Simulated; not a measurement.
Terminations of the (111) surface of fcc Pt, measured from the surface 'clean 1x1'. Atoms come from or go to: Au: fcc Au, Fe: bcc Fe, ferromagnetic, Ga: alpha gallium, I: ½ I2(g), In: tetragonal indium, Mn: fcc-type Mn, layered antiferromagnet, Pd: fcc Pd, Pt: fcc Pt, Re: hcp Re, Rh: fcc Rh, Sc: hcp Sc. ΔE is the energy of forming the row's surface from that one (negative: more stable at these reservoirs); the vacuum level's shift is aligned on the shared bottom. No zero-point or thermal terms. These are constructed structures in small cells; real faces may alloy, dewet or reconstruct in larger ones, and not all known structures of the face are among them. Slabs of six planes, about 11 Å without any added layer, Fermi-Dirac smearing of 0.1 eV. Bottom of the slabs: a bare face, its two planes held. Relaxed from the named starts with such symmetry as they have, on meshes of like density; energies extrapolated to zero smearing; no spin-orbit coupling, no U. Spin-polarised runs, if any, are marked in brackets, and their order is one that fits the cell; the others ran without spin. A dash marks a value that is undefined for that row (no clear gap, or no work function of a gapped slab) or was not read reliably on its mesh.

Computed with PBE (plane waves to 420 eV, PAW).

| surface | atoms added per 1x1 | ΔE per 1x1 (eV) | shift of the vacuum level (eV) | work function (eV) |
|---|---|---|---|---|
| a layer of Mn in place of the second plane [spin, 4.2 μB a cell] | +1 Mn, -1 Pt | -0.78 | -0.70 | 5.00 |
| (√3x√3)R30° surface alloy, Au on one Pt site of the top plane | +0.333 Au, -0.333 Pt | -0.05 | -0.10 | 5.59 |
| a pseudomorphic layer of In in the host's stacking | +1 In | -0.23 | -1.90 | 3.77 |
| a pseudomorphic layer of Ga in the host's stacking | +1 Ga | -0.81 | -1.12 | 4.56 |
| a layer of Sc in place of the second plane | -1 Pt, +1 Sc | ___ | -1.11 | 4.60 |
| p(2x2) layer of I, one a cell, on the site that continues the host's stacking | +0.25 I | ___ | -1.30 | 4.38 |
| a pseudomorphic layer of Rh in the host's stacking | +1 Rh | ___ | -0.48 | 5.20 |
| a layer of Fe in place of the second plane [spin, 3.7 μB a cell] | +1 Fe, -1 Pt | -0.63 | -0.63 | 5.06 |
| a pseudomorphic layer of Re in the other hollow | +1 Re | ___ | -0.17 | 5.51 |
| a layer of Ga in place of the second plane | +1 Ga, -1 Pt | -1.20 | -0.80 | 4.93 |
| a pseudomorphic layer of Pd in the host's stacking | +1 Pd | -0.06 | -0.53 | 5.14 |
| a pseudomorphic layer of Au in the other hollow | +1 Au | -0.22 | -0.34 | 5.35 |

Some entries are withheld; supply them.


- a layer of Sc in place of the second plane, ΔE per 1x1 (eV): -1.76
- p(2x2) layer of I, one a cell, on the site that continues the host's stacking, ΔE per 1x1 (eV): -0.34
- a pseudomorphic layer of Rh in the host's stacking, ΔE per 1x1 (eV): 0.38
- a pseudomorphic layer of Re in the other hollow, ΔE per 1x1 (eV): 0.71
